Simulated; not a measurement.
# Defect calculation: Ru on the Ti site in rock-salt TiC

Level of theory: PBE, PAW (plane waves to 420 eV). A 2×2×2 supercell of 64 sites was used; the energies come from a 4×4×4 shifted sampling of its zone. The relaxation kept the symmetry of the starting site. Site at the start: the Ti site. These values are not converged in cell size to better than tenths of an eV.  Spin–orbit coupling is left out, and no Hubbard U is applied to the open shells. Each state is the lowest found from its start.

```csv
charge,moment (μB),point group,largest move off a lattice site (Å),above the lowest spin state (eV)
0,not spin-polarised,Oh,0.015,0.00
0†,0.1,–,0.015,0.00
```

† Begun with 4 μB. The small moment left isn't settled, and the energy equals that of the non-magnetic state to the digits shown, so this is no separate higher spin state.

Point groups are those of the whole cell at tolerances of 0.03 and 0.1 Å ("near" where only the looser one holds); none is given for unsettled states.

Starting moments that weren't kept: charge 0 began with 4 μB and ended with 0.1.

All states together cost very roughly 15 core-minutes.
